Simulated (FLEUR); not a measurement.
Input and output of a self-consistent single point for Li3Rh (Fm-3m, 4 atoms in the cell) (FLEUR).

Method: FLEUR with LDA (Perdew-Zunger), all-electron FLAPW (FLEUR), scalar-relativistic valence.

```xyz
4
Lattice="0.0000 2.9814 2.9814 2.9814 0.0000 2.9814 2.9814 2.9814 0.0000" Properties=species:S:1:pos:R:3 pbc="T T T"
Li     1.4907     1.4907     1.4907
Li     4.4721     4.4721     4.4721
Li     2.9814     2.9814     2.9814
Rh     0.0000     0.0000     0.0000
```

Reference input (self-consistent single point, DFT, PBEsol, all-electron FLAPW (FLEUR), scalar-relativistic valence): Kmax = 3.6 1/bohr; GmaxXC = 10.8 1/bohr; xcFunctional = PBEs; jspins = 1; l_soc = F; mode = hist; fermiSmearingEnergy = 0.00367493 Htr; mesh (inpgen div1-3) = 5 5 5; inpgen gamma flag = false; Gmax = 10.8 1/bohr; numbands = 0; maxIterBroyd = 25. This run's input differs from it in these lines:

```diff
@@ -16,3 +16,3 @@
 &comp jspins=1 /
-&exco xctyp='PBEs' /
+&exco xctyp='pz' /
 &kpt div1=5 div2=5 div3=5 /
@@ -29,3 +29,3 @@
       <coreElectrons ctail="T" frcor="F" kcrel="0" coretail_lmax="0"/>
-      <xcFunctional name="PBEs" relativisticCorrections="F"/>
+      <xcFunctional name="pz" relativisticCorrections="F"/>
       <magnetism jspins="1"/>
```

Output (repeated stretches shortened):

```
 Iteration:     1   Distance:       8.12416989 me/bohr^3
 Iteration:     2   Distance:       5.92092843 me/bohr^3
 Iteration:     3   Distance:       2.45859042 me/bohr^3
 Iteration:     4   Distance:       1.46139864 me/bohr^3
 Iteration:     5   Distance:       1.45238361 me/bohr^3
   [... 5 lines left out ...]
 Iteration:    11   Distance:       0.00286724 me/bohr^3
 Iteration:    12   Distance:       0.00006485 me/bohr^3
 Iteration:    13   Distance:       0.00004282 me/bohr^3
 Iteration:    14   Distance:       0.00000509 me/bohr^3
 Run finished successfully
 Stop message:
   Structural relaxation: Done

[file out, last iteration]
             iter=     15
[...]
          total density-effective poten   -7.8725209997E+03
          total charge density-energy d   -1.3964394365E+02
 Updated energy parameters for spin:           1
[...]
 fermi energy and band-weighting factors:

[...]
FERMIE:
          first approx. to ef    (T=0)  :   0.124380 htr   (energy of the highest occ. eigenvalue)
          number of occ. states  (T=0)  :         90
          first approx. to seigv (T=0)  :  -7.960654 htr
          sum of weights of occ. states :   9.000000
          sum of semicore charge        :   0.000000 e
FERHIS:  Fermi-Energy by histogram:
          bandgap                     :   0.024109 htr
   [... lines left out ...]
          charge neutrality (T=0)     :   0.000000    (zero if the highest occ. eigenvalue is "entirely" occupied)
     EF_NEWTON:  Adjust Fermi-Energy by Newton-Method.
 Direct bandgap for spin            1 :    2.6302212519262097E-002  Htr
 ---->    free energy=                     -4802.9290537230 htr
   [... lines left out ...]
 TOTAL FORCE FOR ATOM TYPE=  1  X=  2.817   Y=  2.817   Z=  2.817
                       FX_TOT= 0.000000 FY_TOT= 0.000000 FZ_TOT= 0.000000
 TOTAL FORCE FOR ATOM TYPE=  2  X=  5.634   Y=  5.634   Z=  5.634
                       FX_TOT= 0.000000 FY_TOT= 0.000000 FZ_TOT= 0.000000
 TOTAL FORCE FOR ATOM TYPE=  3  X=  0.000   Y=  0.000   Z=  0.000
                       FX_TOT= 0.000000 FY_TOT= 0.000000 FZ_TOT= 0.000000
 Structural relaxation: Done
```

The run converged in 14 iterations. FLEUR gives forces in its relaxation mode, with a further iteration, so its stop message speaks of a relaxation. Against the reference run the gap on the mesh goes from 0.622 to 0.656 eV. This is only the gap between the levels at the points of a coarse 5 × 5 × 5 mesh: bands may cross the Fermi level between them, so it doesn't show that Li3Rh is a semiconductor.

The starting cell comes from a database of computed structures (which also holds hypothetical and non-ambient phases and stackings), without a prior relaxation at this level. Values depend on the basis (sphere radii, cutoffs, local orbitals), which need not be converged.
